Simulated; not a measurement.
Worked example: self-consistent single point of KF (Cm, 2 atoms in the cell) in the unnamed code.

Level of theory: PBE0, default PAW files made with PBE (plane waves; the unnamed code).

```
CELL_PARAMETERS angstrom
      0.00000     2.65442     2.65442
      2.65442     0.00000     2.65442
      2.65442     2.65442     0.00000
ATOMIC_POSITIONS crystal
  K  0.99430 0.00439 0.00069
  F  0.50570 0.49561 0.49931
```

Reference input (self-consistent single point, DFT, PBE0, plane waves, default PAW files made with PBE): basis.ecutwfc = 420 eV; kpoints.mp_grid.grid = 6 6 6; hamiltonian.xc = pbe0; hamiltonian.pseudopotentials = {kind: paw} (the program's default PAW files); scf.occupations.method = fermi_dirac; scf.occupations.width = 0.02 eV. This run's input differs from it in these lines:

Unnamed-code input:
```diff
@@ -12,3 +12,4 @@
   mp_grid:
-    grid: [6, 6, 6]
+    grid: [4, 4, 4]
+    shift: [0.5, 0.5, 0.5]
 hamiltonian:
```

Log, with long lists cut:

```
   [... inner SCF lines left out ...]
SCF 1 stopped early in 2 iterations: F = -2348.786155 eV  dr2 = 2.76e-5
Functional: x = 0.75 pbe(κ = 0.804, μ = 0.2195149727645171) + 0.25 exact, c = pbe(β = 0.06672455060314922)
Exchange kernel: α = 0.2500, full range, Wigner–Seitz truncation, v(0) = 6203.7806 eV·Å³, q-mesh 4×4×4, nearest image of the exchange supercell L = 15.02 Å, …
SCF 2 stopped early in 6 iterations: F = -2349.830371 eV  dr2 = 1.64e-7
hybrid outer 1: dexx = +4.776e-3 eV, tail = 7.34e-6 eV
Exchange kernel: α = 0.2500, full range, Wigner–Seitz truncation, v(0) = 6203.7806 eV·Å³, q-mesh 4×4×4, nearest image of the exchange supercell L = 15.02 Å, …
SCF 3 converged in 4 iterations: F = -2349.830518 eV  dr2 = 4.75e-11
hybrid outer 2: dexx = +1.557e-7 eV, tail = 4.58e-9 eV, Δε = 1.85e-3 eV (about 4.87e-5 eV left of the loop's levels), ΔF = 4.64e-4 eV/Å (tail 1.73e-4)
hybrid SCF converged: 2 outer / 10 inner (+2 warm-up), last move |dexx| = 1.56e-7 eV, tail = 4.58e-9 eV
Stability not checked (fock_operator)
Free energy (F): -2349.830518 eV
Frozen-core exchange: fock
Internal energy: -2349.830518 eV  (E = F + TS)
E sigma→0 (E₀):  -2349.830518 eV
Fermi energy:    4.332240 eV
--- Forces (eV/Å), atoms counted from 1 ---
  atom   1  K     -0.04590251     0.04534458     0.01178912
  atom   2  F      0.04588826    -0.04534207    -0.01180233
--- Stress (GPa, compression-positive) ---
        1.146033       0.009422       0.002561
        0.009422       1.145066      -0.002283
        0.002561      -0.002283       1.107577
  P = ⅓ Tr σ = 1.1329 GPa (11.329 kbar)
  The stress holds the Pulay correction. Without it, at fixed plane waves, as pw.x and ABINIT print it: P = 0.9741 GPa
```

The run converged, with 12 iterations in all over 3 SCF loops. Against the reference run the free energy is nearly the same (within 1 meV/atom), the pressure hardly changes (1.14 to 1.13 GPa), the largest force stays at 0.066 eV/Å and the gap on the mesh goes from 9.068 to 9.571 eV.

The starting cell comes from a database of computed structures (which also holds hypothetical and non-ambient phases and stackings), without a prior relaxation at this level. Its atoms were displaced at random from the sites of space group no. 225. The unnamed code's pressure includes its estimate of the finite-basis (Pulay) stress. Another mesh or the band path of this cell gives a smaller gap, so this value is not converged in the mesh.
